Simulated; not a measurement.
**ZnSe under load (space group Imm2): band-edge transport data**

```xyz
2
Lattice="0.0369 2.8542 2.7717 2.8542 0.0369 2.7717 2.8911 2.8911 0.0000" Properties=species:S:1:pos:R:3 pbc="T T T"
Zn     0.0000     0.0000    -0.0124
Se     4.3367     4.3367     4.1700
```

The numbers are results of PBEsol with spin-orbit coupling, rigid bands (plane waves, PAW), not measurements. Condition of this run: uniaxial stress along [110] of -2 GPa (compression positive) (the target of the relaxation). Cell: cell and atoms relaxed with PBEsol, then loaded as said.

```json
{
  "band_gap": "1.01 eV",
  "electron conductivity mass (300 K, dilute)": "0.099 (x), 0.099 (y), 0.096 (z) mₑ",
  "hole conductivity mass (300 K, dilute)": "0.59 (x), 0.59 (y), 0.48 (z) mₑ",
  "effective density of states N_c (300 K)": "7.1e17 cm⁻³",
  "effective density of states N_v (300 K)": "9.0e18 cm⁻³",
  "density_of_states_mass_electrons": "0.092 mₑ",
  "density_of_states_mass_holes": "0.50 mₑ",
  "Seebeck coefficient, n-type 1e19 cm⁻³, 300 K": "-63 μV/K",
  "Seebeck coefficient, p-type 1e19 cm⁻³, 300 K": "252 μV/K",
  "best p-type power factor at 300 K for τ = 10 fs (best axis; densities from 1e16 to 1e21 cm⁻³ tried, whether or not they can be reached)": "6.8 μW/(cm·K²) at 3e20 cm⁻³"
}
```

Rigid bands; masses and Seebeck coefficients take one relaxation time τ for all states and one kind of carrier; polarons and phonon drag are left out. The masses are given along the cubic axes x, y and z, which hides the in-plane anisotropy: holes conduct less well along [110] than along [1-10].

This is zincblende ZnSe, the form stable at room temperature and pressure (space group No. 216 without load); the tension along [110] lowers its symmetry to Imm2.
